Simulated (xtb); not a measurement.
xtb 6.7.1, GFN2-xTB: Ca(acac)(nacnac)(dme), 53 atoms. The geometry is a generated start, not checked to be a minimum at this level.

```json
{
  "run_flags": "--grad",
  "method": "GFN2-xTB",
  "--acc": "1 (default)",
  "--etemp (K)": "300 (default)",
  "basis_functions": "128",
  "valence_electrons": "130"
}
```

One run each on 1 thread. Values of broydamp tried: 0.02, 0.05, 0.1, 0.2, 0.4 (default), 0.6, 0.8, 1.

### Question
How does the count of SCC iterations change with broydamp, and where is it least?

### Answer
Fewest SCC iterations, within one of each other: 0.2 with 14, 0.4 (default) with 13, 0.6 with 14. The count rises to 23 at 0.02. All converge to one solution.

| broydamp | SCC iterations | end |
|---|---|---|
| 0.02 | 23 | same solution |
| 0.05 | 19 | same solution |
| 0.1 | 17 | same solution |
| 0.2 | 14 | same solution |
| 0.4 (default) | 13 | same solution |
| 0.6 | 14 | same solution |
| 0.8 | 15 | same solution |
| 1 | 15 | same solution |
